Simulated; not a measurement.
# By hand: formation energy of Bi2C(NO)2 (I4/mmm) from the elements

Consider the formation energy of Bi2C(NO)2 (I4/mmm) from the elements. Reaction: C (graphite) + 2 Bi (R-3m) + O2 (gas) + N2 (gas) → Bi2C(NO)2 (I4/mmm). Negative: the products are lower in energy. The value is per atom of the solid.

Bi2C(NO)2 (I4/mmm), 7 atoms in the cell; this is a structure built by hand that this text hasn't matched to a measured one. Conventional cell: a = b = 3.766 Å, c = 14.656 Å, α = β = γ = 90.00°.

Setting: static, neutral cells (PAW) whose structures rest at the PBE+D3(BJ) level. The program runs with its default PAW set. Other levels take these structures. The lattices are those relaxed with PBE+D3(BJ), so at other levels the solids can be strained, which adds to the spread. The r2SCAN runs included a D4 dispersion term, which is taken off here; PBEsol was run without one. The runs are scalar-relativistic, without spin-orbit coupling.

Total energies of the cells in eV, at zero smearing width. They compare only within one column; the weights balance every element.

```csv
cell,atoms,weight,r2SCAN,PBEsol
Bi2C(NO)2 (I4/mmm),7,+4,-26979.23298,-26607.92585
C (graphite),4,−1,-1006.66207,-986.75221
Bi (R-3m),2,−4,-24822.07795,-24483.99666
O2 (gas),2,−4,-1131.96020,-1116.56354
N2 (gas),2,−4,-769.61785,-756.94351
```

r2SCAN: 4 × (-26979.23298) − (-1006.66207) − 4 × (-24822.07795) − 4 × (-1131.96020) − 4 × (-769.61785) = -15.646 eV; dividing by 28 atoms gives -0.56 eV/atom.

PBEsol: 4 × (-26607.92585) − (-986.75221) − 4 × (-24483.99666) − 4 × (-1116.56354) − 4 × (-756.94351) = -14.936 eV; dividing by 28 atoms gives -0.53 eV/atom.

What follows from the r2SCAN value: A formula unit of Bi2C(NO)2 has 7 atoms, so it forms with -0.5588 × 7 = -3.912 eV, or -377.4 kJ/mol at 96.485 kJ/mol per eV.
